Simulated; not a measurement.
Defect calculation: N vacancy (broken-bond start) in wurtzite GaN

These are PBE, PAW (plane waves to 420 eV) values and carry that method's errors. The supercell holds 96 host sites (3×2×2 repeats of the orthorhombic cell, which is twice the primitive one), with a 2×2×2 shifted k-point sampling for the final energies. Sites at the start: the N site; a neighbour pushed 0.95 Å away from the vacancy, along c. Energies of charged states are corrected for periodic images (point charge plus alignment at distant sites). Dielectric constants: PBE linear response of the host. Host gap at this level: 1.71 eV. Finite-size and sampling errors can reach tenths of an eV here. PBE underestimates the host's gap, which shifts levels and can delocalise carriers. Spin–orbit coupling is left out. Each state is the lowest found from its start.

Formation energies E_f are given with the Fermi level at the valence-band maximum. Chemical conditions: Ga-rich (Δμ(N) = -0.88 eV; only phases computed here count, gases as isolated molecules at 0 K); N-rich (Δμ(N) = 0.00 eV; only phases computed here count, gases as isolated molecules at 0 K). Reference phases: N: N2 molecule in a box.

| charge | moment (μB) | largest move off a lattice site (Å) | image correction with alignment (eV) | E_f, Ga-rich (eV) | E_f, N-rich (eV) |
|---|---|---|---|---|---|
| +2* | 1.0 | 0.26 | – | – | – |
| +1 | not spin-polarised | 0.05 | 0.09 | 0.53 | 1.42 |
| 0* | 1.0 | 0.06 | – | – | – |

* No level is given for these charges, since in this cell the +2/+1 level comes out below the valence-band maximum and the +1/0 level above the conduction-band minimum. At charge 0 the electron occupies the conduction band. At charge +2 the Ga neighbours move outwards from about 1.98 to 2.15 Å, so the hole is at least partly on the vacancy. Charge +3, which can be the stable one for Fermi levels near the valence band, isn't covered here.

No other site or start that was run ended lower by more than 0.1 eV.

Flagged in the runs: a host whose relaxation on this sampling wasn't shown to rest.
